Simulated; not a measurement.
Consider ZnCu$_{2}$SnSe$_{4}$ (space group I-42m, No. 121; a = 5.7642 Å, c = 11.5213 Å).

Calculations: DFT with PBE, PAW potentials and a 420 eV plane-wave cutoff, no SOC, earlier PAW set.

Before the change:

| Item | Result |
|---|---|
| Band gap | zero |
| Lattice parameter a | 5.764 Å |

Perturbation: a hydrostatic pressure of 3 GPa.

### Question
Predict the new band gap.

### Answer
The band gap stays zero.

### Question
Predict the new lattice parameter a.

### Answer
The lattice parameter a decreases by 0.0917 Å to 5.673 Å.

Load acts through the strain it causes; cell and atoms are relaxed under it. No phonon test of stability was made. All final runs are without spin polarisation. A zero or small gap of ZnCu2SnSe4 can be the functional's error rather than a property of the material.
